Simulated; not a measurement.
## KCl under a change: biaxial strain −2.08 %, plane normal [111], relaxed out of plane

Start from KCl in the rock salt structure (space group Fm-3m, No. 225; a = 6.2427 Å). Axes: x, y, z lie along the cube axes.

It is then changed as follows: compressive biaxial strain of 2.08 % in the plane normal to [111], as in epitaxy on a mismatched substrate; the out-of-plane cell vector and the atoms relax.

Method: PBEsol (plane waves to 420 eV, PAW, without spin-orbit coupling). Settings: 9×9×9 k-points, 0.05 eV Fermi–Dirac smearing.

* **Shortest interatomic distance**: 3.101 Å (base 3.121 Å)
* **Energy relative to the base (free energy F)**: +2.3 meV/atom
* **Pressure (mean of the normal stresses, compression positive)**: 0.39 GPa (base 0.01 GPa)
* **Band gap**: 5.13 eV (base 5.10 eV)
* **Gap character**: direct at Γ (base direct at Γ)
* **Electron mass**: 0.43 mₑ (at Γ) (base 0.43 mₑ (at Γ))
* **Valence-band top at Γ (three highest levels, from the VBM)**: 0.00, 0.00, -0.09 eV (base 0.00, 0.00, 0.00 eV)
* **Valley order (the lowest conduction-band minima on the path, energy above the VBM, named in the base's zone)**: Γ 5.13 eV; X along [010] 6.31 eV (base Γ 5.10 eV; X along ⟨100⟩ 6.37 eV)
* **Out-of-plane strain**: +2.16 %
* **Ratio −ε⊥/ε∥**: 1.04
* **Mean in-plane stress (compression positive)**: +0.6 GPa

Final structure (turned so that z lies along the plane normal):

```
CELL_PARAMETERS angstrom
      4.32244     0.00000     0.00000
      2.16122     3.74334     0.00000
      2.16122    -1.24778     3.68210
ATOMIC_POSITIONS crystal
  K  0.00000 0.00000 0.00000
  Cl 0.00000 0.50000 0.50000
```

Effective masses come from finite differences of ±0.01 Å⁻¹. No phonon test of stability was made. k-point labels follow each cell's own Brillouin zone.

The program is a quantum-chemistry and plane-wave code.
